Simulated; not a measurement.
Take HgSe in the zinc blende structure (space group F-43m, No. 216; a = 6.1835 Å) as the base. Axes: x, y, z lie along the cube axes.

All numbers come from r2SCAN, no spin-orbit coupling.

Base values:

The pressure is 0.0 GPa. The volume per atom comes out as 29.55 Å³.

Modification: biaxial strain +1.77 %, plane normal [001], relaxed out of plane (Cartesian); in-plane vectors clamped, the third vector and the atoms free.

Task: What happens to the energy relative to the base, valley order, pressure and volume per atom?

Result: The energy goes up by 2.0 meV/atom; the valley order (the lowest conduction-band minima on the path, energy above the VBM, named in the base's zone) amounts to Γ 0.04 eV; L along [1-1-1] 1.34 eV; the pressure (mean of the normal stresses, compression positive) goes from zero to -0.4 GPa; the volume per atom grows by 0.213 Å³, from 29.55 Å³ to 29.77 Å³.

With Hg present, leaving out spin-orbit coupling can change the band edges. Whether these cells are dynamically stable was not tested. All final runs are without spin polarisation. Gaps under 0.05 eV, about the width of the smearing, are given as zero.
